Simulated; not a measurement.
Start from BeS in the zinc blende structure (space group F-43m, No. 216; a = 4.8757 Å). Axes: x, y, z lie along the cube axes.

One thing is altered: the cell is compressed by 3.61 % along z with no lateral relaxation, atoms relaxed at fixed cell.

Levels (PAW, earlier PAW set): PBE (420 eV, without spin-orbit coupling); HSE06+SOC (420 eV, with spin-orbit coupling).

The geometry is relaxed with PBE.

```
Item                                      Result
-------------------------  ---------------------
PBE valence-band top at Γ  0.00, -0.19, -0.19 eV
PBE band gap                             2.75 eV
```

### Question
What does HSE06+SOC give at this geometry for the valence-band top at Γ and band gap?

### Answer
The valence-band top at Γ (three highest Kramers pairs, from the VBM) goes from 0.00, -0.19, -0.19 eV to 0.00, -0.17, -0.25 eV; the band gap increases by 0.93 eV to 3.68 eV.

Single points use the geometry relaxed with PBE. HSE06 gaps are upper bounds (no full band path). The spin-orbit shifts are approximate. The cells carry an imposed strain or load. Whether these cells are dynamically stable was not tested.
